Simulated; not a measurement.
Starting structure for a constructed model of the (100) surface of fcc Cu, a layer of Au in place of the third plane (bottom of the slab: a bare face, its two planes held).

```
CELL_PARAMETERS angstrom
      2.56680     0.00000     0.00000
      0.00000     2.56680     0.00000
      0.00000     0.00000    25.50000
ATOMIC_POSITIONS crystal
  Cu 0.50000 0.50000 0.32112
  Cu 0.00000 0.00000 0.39229
  Cu 0.50000 0.50000 0.46347
  Au 0.00000 0.00000 0.53559
  Cu 0.50000 0.50000 0.60771
  Cu 0.00000 0.00000 0.67888
```

The numbers are results of PBE (plane waves to 420 eV, PAW), not measurements.

Set-up: 6 atoms, 9.1 Å thick at the start (thin: gaps and levels are the slab's own); mesh 15x15x1; 0.1 eV smearing; dipole correction on; 2 atoms held, the rest relaxed; symmetry of the start imposed; no spin, no spin-orbit, no U. Held atoms (counted from 1): 1, 2.

Q: Which atoms move most when this structure relaxes, how far, and what energy is gained?

A: the energy falls by 0.46 eV. In PBE it is, or lies within 0.01 eV a 1x1 cell of, the lowest of the 2 structures of its composition computed so far; larger cells were not tried. Moves over a fifth of the largest (Å, atoms counted from 1):

```json
[
 {"atom": "Cu5", "Δx": "0.00", "Δy": "0.00", "Δz": "0.59"},
 {"atom": "Cu6", "Δx": "0.00", "Δy": "0.00", "Δz": "0.53"},
 {"atom": "Au4", "Δx": "0.00", "Δy": "0.00", "Δz": "0.30"}
]
```

Path of the relaxation:

| step | E − E_final (eV) | largest force component (eV/Å) |
|---|---|---|
| 1 | 0.458 | 1.916 |
| 2 | 0.142 | 0.836 |
| 3 | 0.031 | 0.184 |
| 4 | 0.001 | 0.033 |
| 5 | 0.000 | 0.004 |
